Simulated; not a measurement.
**WC, response to strain**

Take WC (space group P-6m2, No. 187; relaxed with 0.1 eV smearing) as the base.

```
WC
1.0
    2.91268     0.00000     0.00000
   -1.45634     2.52245     0.00000
    0.00000     0.00000     2.83536
W C
1 1
Direct
  0.00000   0.00000   0.00000
  0.33333   0.66667   0.50000
```

Cartesian axes are those of the cell as printed.

Strains are applied to the cell and any free atomic positions relax.

All numbers come from r2SCAN, no spin-orbit coupling.

Candidates:
(a) uniaxial strain ε_zz = +1.50 %
(b) uniaxial strain ε_zz = +1.00 %
(c) uniaxial strain ε_zz = +3.00 %
(d) uniaxial strain ε_zz = +2.00 %
(e) uniaxial strain ε_zz = +0.50 %

Notes on the quantities. energy relative to the base: free energy F.

Order them by energy relative to the base, highest first.

(c) uniaxial strain ε_zz = +3.00 % (+27 meV/atom), (d) uniaxial strain ε_zz = +2.00 % (+12 meV/atom), (a) uniaxial strain ε_zz = +1.50 % (+7.1 meV/atom), (b) uniaxial strain ε_zz = +1.00 % (+3.2 meV/atom), (e) uniaxial strain ε_zz = +0.50 % (+0.8 meV/atom)

No phonon test of stability was made. All final runs are without spin polarisation.
